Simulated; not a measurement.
Worked example: self-consistent single point of ZrSc (P3m1, 2 atoms in the cell) in the unnamed code.

Level of theory: LDA (PW92), default PAW files made with PBE (plane waves; the unnamed code).

The change in words: lattice scaled by 0.98; basis.ecutrho_ratio: default → 2. Reference geometry:
```yaml
crystal:
  lattice:
    - [3.29926, 0.00000, 0.00000]
    - [-1.64963, 2.85725, 0.00000]
    - [0.00000, 0.00000, 5.18079]
  atoms:
    - { symbol: Zr, position: [0.66667, 0.33333, 0.00965] }
    - { symbol: Sc, position: [0.00000, 0.00000, 0.50000] }
```

Reference input (self-consistent single point, DFT, LDA (PW92), plane waves, default PAW files made with PBE): basis.ecutwfc = 420 eV; kpoints.mp_grid.grid = 11 11 7; hamiltonian.xc = lda; hamiltonian.pseudopotentials = {kind: paw} (the program's default PAW files); scf.occupations.method = fermi_dirac; scf.occupations.width = 0.1 eV. This run's input differs from it in these lines:

Unnamed-code input:
```diff
@@ -2,10 +2,11 @@
   lattice:
-    - [3.299264, 0.000000, 0.000000]
-    - [-1.649632, 2.857246, 0.000000]
-    - [0.000000, 0.000000, 5.180785]
+    - [3.233279, 0.000000, 0.000000]
+    - [-1.616639, 2.800101, 0.000000]
+    - [0.000000, 0.000000, 5.077169]
   atoms:
-    - { symbol: Zr, position_ang: [1.649634, 0.952414, 0.050000] }
-    - { symbol: Sc, position_ang: [0.000000, 0.000000, 2.590393] }
+    - { symbol: Zr, position_ang: [1.616641, 0.933366, 0.049000] }
+    - { symbol: Sc, position_ang: [0.000000, 0.000000, 2.538584] }
 basis:
   ecutwfc: 420.0
+  ecutrho_ratio: 2
 kpoints:
```

Log, with long lists cut:

```
SCF iter   1: F=—  HF=-6166.502737 eV  |F-HF|=—  |Δ(HF+E_count)|=         —  Δρ=5.29e-3  dr2=6.91e-3  ethr=1.77e-3  ⟨swp⟩=4.3  Hψ=6197  notcnv=0
all-band conjugate gradients solve this SCF's bands
preconditioner: auto → none
SCF iter   2: F=—  HF=-6166.502147 eV  |F-HF|=—  |Δ(HF+E_count)|=   5.90e-4  Δρ=3.17e-3  dr2=4.25e-3  ethr=3.00e-5  ⟨swp⟩=1.0  Hψ=2256  notcnv=0
   [... lines left out ...]
SCF iter   5: F=—  HF=-6166.502005 eV  |F-HF|=—  |Δ(HF+E_count)|=   3.80e-5  Δρ=1.78e-4  dr2=6.72e-5  ethr=1.62e-6  ⟨swp⟩=1.0  Hψ=1504  notcnv=0
SCF iter   6: F=—  HF=-6166.501997 eV  |F-HF|=—  |Δ(HF+E_count)|=   7.56e-6  Δρ=4.85e-5  dr2=3.13e-6  ethr=2.92e-7  ⟨swp⟩=1.2  Hψ=1528  notcnv=0
SCF iter   7: F=—  HF=-6166.501997 eV  |F-HF|=—  |Δ(HF+E_count)|=   4.44e-7  Δρ=1.43e-5  dr2=1.10e-7  ethr=1.36e-8  ⟨swp⟩=1.9  Hψ=1710  notcnv=0
SCF iter   8: F=-6166.501997 eV  HF=-6166.501997 eV  |F-HF|=9.37e-10  |Δ(HF+E_count)|=   2.53e-9  Δρ=2.68e-6  dr2=2.63e-9  ethr=4.35e-10  ⟨swp⟩=3.5  Hψ=4236  notcnv=0
SCF 1 converged in 8 iterations: F = -6166.501997 eV  dr2 = 2.63e-9
Free energy (F): -6166.501997 eV
Internal energy: -6166.404566 eV  (E = F + TS)
E sigma→0 (E₀):  -6166.453281 eV
Entropy (-TS):   -0.097431 eV (-48.715 meV/atom)
Fermi energy:    11.763647 eV
--- Forces (eV/Å), atoms counted from 1 ---
  atom   1  Zr     0.00000000    -0.00000000    -0.13990941
  atom   2  Sc     0.00000000     0.00000000     0.13987530
--- Stress (GPa, compression-positive) ---
       -3.489219      -0.000000       0.000000
       -0.000000      -3.489219       0.000000
       -0.000000       0.000000      -2.807550
  P = ⅓ Tr σ = -3.2620 GPa (-32.620 kbar)
  The stress holds the Pulay correction, which leaves out the density cutoff's part. Without it, at fixed plane waves, as pw.x and ABINIT print it …
settings of this run that can trade accuracy for cost: basis.ecutrho_ratio < 4. Do not mix this run's numbers with those of runs without the same settings …
```

The run converged in 8 iterations. Against the reference run, with the smaller cell and the lower density cutoff acting together, the free energy drops by 47.7 meV/atom, the pressure goes from -7.15 to -3.26 GPa and the largest force goes from 0.101 to 0.140 eV/Å. The full log also holds: “WARN basis.ecutrho_ratio = 2 (ecutrho = 840 eV) is below the records' recommended cutoff”.

The starting cell comes from a database of computed structures (which also holds hypothetical and non-ambient phases and stackings), without a prior relaxation at this level. Its lattice was rescaled by up to half a per cent. One atom was moved a little off its site on purpose. For this run, on top of that: lattice scaled by 0.98. The unnamed code's pressure includes its estimate of the finite-basis (Pulay) stress. The density cutoff (840 eV) lies below the one recommended for these files, so part of the change in the force may come from it and not from the smaller cell.
